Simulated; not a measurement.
Elastic constant C12 (GPa) of solids drawn from the class of intermetallic compounds, at two levels: PBE (PAW), and PBEsol (PAW).

```csv
solid,PBE,PBEsol,shift (%)
L1₂ (Cu3Au-type) Cu₃Au,122,148,+21
CsCl-type CuZn,109,131,+20
fluorite PtAl₂,108,116,+7.4
L1₀ (CuAu-type) FePt,77.9,85.1,+9.2
L1₂ (Cu3Au-type) Al₃Sc,39.9,42.4,+6.3
L1₂ (Cu3Au-type) Pt₃Ti,181,204,+12.7
L1₂ (Cu3Au-type) Ni₃Fe,153,178,+16.3
CsCl-type RuAl,148,160,+8.1
L1₀ (CuAu-type) TiAl,64.6,68.4,+5.9
fluorite AuAl₂,87.6,95.9,+9.5
```

The shifts run from +5.9 % to +21 %, with a median of +9.4 %.

Over all 10 rows PBEsol is the larger in 10.

The program's runs of these crystals have no spin polarisation, but for L1₀ (CuAu-type) FePt, L1₂ (Cu3Au-type) Ni3Fe.

Density-functional runs with spin start from parallel moments for L1₀ (CuAu-type) FePt, parallel moments for L1₂ (Cu3Au-type) Ni3Fe.

Spin–orbit coupling is left out, also for the solids with elements from indium on (L1₂ (Cu3Au-type) Cu3Au, fluorite PtAl2, L1₀ (CuAu-type) FePt, L1₂ (Cu3Au-type) Pt3Ti, fluorite AuAl2); its size isn't shown.

Each level is taken at its own relaxed cell. For L1₀ FePt and TiAl, C12 refers to the axes of the two-atom tetragonal cell, whose x and y lie along the basal face diagonals of the usual four-atom cell; C12 in the axes of the four-atom cell is different and isn't shown. The program's density-functional and Hartree–Fock values are scalar-relativistic unless marked +SOC, with PAW data made under PBE.
